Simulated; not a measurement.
The reference is a hypothetical metallic form of B in the α-Ga structure type (space group Cmce, No. 64), relaxed at zero pressure; it isn't boron's ordinary icosahedral form.

```
CELL_PARAMETERS angstrom
      1.46896    -2.66222     0.00000
      1.46896     2.66222     0.00000
      0.00000     0.00000     3.26387
ATOMIC_POSITIONS crystal
  B  0.34406 0.65594 0.59016
  B  0.65594 0.34406 0.40984
  B  0.84406 0.15594 0.90984
  B  0.15594 0.84406 0.09016
```

Cartesian axes are those of the cell as printed.

Level of theory: plane-wave PAW DFT at the PBE level (unnamed code 420 eV), no spin-orbit coupling.

Perturbation: every lattice vector is shortened by 2.16 %, atoms relaxed at fixed cell.

Question: Predict the stress tensor and what it implies for the stiffness.

Answer: Stress of the strained cell less that of the base (GPa, compression positive):
```
   19.5     0.0     0.0
    0.0    19.8     0.0
    0.0     0.0    18.7
```

With ΔP the rise in pressure (compression positive), B = −ΔP/(ΔV/V₀) with ΔV/V₀ = -0.0634 gives secant stiffness values (nonlinear terms included at this strain): B (at held cell shape, above the free-shape value) ≈ 300 GPa.

As a check, the harmonic strain energy ½ V₀ σ:ε is 25 meV/atom; the computed energy rise is 23 meV/atom.

Relaxations can't break the symmetry they start with, and stability was not tested.
